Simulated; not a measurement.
The work function (top / bottom face where they differ) in a series of structures.

Cell A: a slab of Pt (fcc, Fm-3m) cut along (111), 5 atoms, hexagonal cell of 2.81 Å (6.8 Å²), symmetry P-3m1 within 0.02 Å, 9.2 Å thick under 16 Å of vacuum, in-plane vectors held at the crystal's; planes from bottom to top: Pt × 5; all atoms within 0.5 Å of the crystal's sites, in a cell too small to show a reconstruction; spin state with PBE: run without spin, k-point mesh 19×19×1.
```
Pt
1.0
    2.80863     0.00000     0.00000
    1.40432     2.43235     0.00000
    0.00000     0.00000    25.17295
Pt
5
Cartesian
  2.80863   1.62156   8.00785
  0.00000   0.00000  10.31655
  1.40432   0.81078  12.58647
  2.80863   1.62156  14.85640
  0.00000   0.00000  17.16510
```

Cell B: a slab of Pt (fcc, Fm-3m) cut along (111), 21 atoms, hexagonal cell of 5.62 Å (27.3 Å²), symmetry P3m1 within 0.02 Å, 11.1 Å thick under 16 Å of vacuum, in-plane vectors held at the crystal's; planes from bottom to top: Pt4 × 5 | Cl; added, foreign or displaced atoms, above the top plane: Cl bound to 3 Pt at 2.51 Å; spin state with PBE: run without spin, k-point mesh 10×10×1.
```
CELL_PARAMETERS angstrom
      5.61726     0.00000     0.00000
      2.80863     4.86469     0.00000
      0.00000     0.00000    27.02249
ATOMIC_POSITIONS crystal
  Pt 0.83271 0.33271 0.29591
  Pt 0.33458 0.33271 0.29591
  Pt 0.83271 0.83458 0.29591
  Pt 0.33333 0.83333 0.29612
  Pt 0.00001 0.99999 0.38166
  Pt 0.49999 0.99999 0.38166
  Pt 0.00000 0.50000 0.38083
  Pt 0.49999 0.50001 0.38166
  Pt 0.16782 0.16435 0.46575
  Pt 0.66667 0.16667 0.46551
  Pt 0.16782 0.66782 0.46575
  Pt 0.66435 0.66782 0.46575
  Pt 0.83276 0.33276 0.54881
  Pt 0.33449 0.33276 0.54881
  Pt 0.83276 0.83449 0.54881
  Pt 0.33333 0.83333 0.55390
  Pt 0.00705 0.99647 0.63616
  Pt 0.49647 0.99647 0.63616
  Pt 0.00000 0.50000 0.63247
  Pt 0.49647 0.50705 0.63616
  Cl 0.66667 0.16667 0.70580
```

Cell C: a slab of Pt (fcc, Fm-3m) cut along (111), 11 atoms, oblique cell of 5.62 × 2.81 Å (13.7 Å²), symmetry Pm within 0.02 Å, 11.5 Å thick under 15 Å of vacuum, in-plane vectors held at the crystal's; planes from bottom to top: Pt2 × 5 | Cl; added, foreign or displaced atoms, above the top plane: Cl bound to 1 Pt at 2.30 Å; spin state with PBE: run without spin, k-point mesh 10×19×1.
```xyz
11
Lattice="5.6173 0.0000 0.0000 1.4043 2.4323 0.0000 0.0000 0.0000 27.0225" Properties=species:S:1:pos:R:3 pbc="T T T"
Pt     5.4818     1.7013     7.9519
Pt     2.6687     1.7027     7.9586
Pt    -0.1307     0.0759    10.2679
Pt     2.6777     0.0757    10.2596
Pt     1.2801     0.8823    12.5507
Pt     4.0946     0.8790    12.5362
Pt     5.5076     1.6847    14.8415
Pt     2.6845     1.6929    14.8028
Pt    -0.1538     0.0882    17.1784
Pt     2.6604     0.0850    17.0650
Cl     5.5283     0.0509    19.4746
```

Cell D: a slab of Pt (fcc, Fm-3m) cut along (111), 6 atoms, hexagonal cell of 2.81 Å (6.8 Å²), symmetry P3m1 within 0.02 Å, 11.4 Å thick under 16 Å of vacuum, in-plane vectors held at the crystal's; planes from bottom to top: Pt × 5 | Cl; added, foreign or displaced atoms, above the top plane: Cl bound to 3 Pt at 2.82 Å; spin state with PBE: run without spin, k-point mesh 19×19×1.
```
Pt5Cl
1.0
    2.80863     0.00000     0.00000
    1.40432     2.43235     0.00000
    0.00000     0.00000    27.02249
Pt Cl
5 1
Direct
  0.66667   0.66667   0.29379
  0.00000   0.00000   0.37927
  0.33333   0.33333   0.46363
  0.66667   0.66667   0.54743
  0.00000   0.00000   0.63168
  0.33333   0.33333   0.71704
```

All numbers come from an electronic-structure code, plane waves with PAW, the program's default PAW set, cutoff 420 eV, 500 eV for r2SCAN. The structures are at rest with PBE, within the held lattices; other levels are single points on them. Neutral cells; Fermi-Dirac smearing of at most 0.10 eV in the solids, energies taken to zero width. The lattices are those relaxed with PBE, so at other levels the solids can be strained, which adds to the spread. Larger cells are relaxed from a start prepared with the learned potential CHGNet till forces fall under 0.03 eV/Å, which some starts already meet. The structures are the rest points that the relaxations reached, not proven lowest. Spin-orbit coupling is left out. No correction for cell size. A dispersion term ran beside these levels; it doesn't touch the electrons. Vacuum level less Fermi level; the slabs are metallic.

**Question.** Give the work function (top / bottom face where they differ) (eV) at the level PBE, cell by cell.

**Answer.** 
| system | PBE |
|---|---|
| A | 5.67 |
| B | 5.26 / 5.68 |
| C | 5.98 / 5.67 |
| D | 5.98 / 5.68 |

With PBE the top face's value is lowest for B and highest for C and D.

**Question.** And at the other levels?

**Answer.** 
| system | r2SCAN |
|---|---|
| A | 5.73 |
| B | 5.39 / 5.74 |
| C | 6.18 / 5.74 |
| D | 6.26 / 5.74 |

With r2SCAN the top face's value is lowest for B and highest for D.
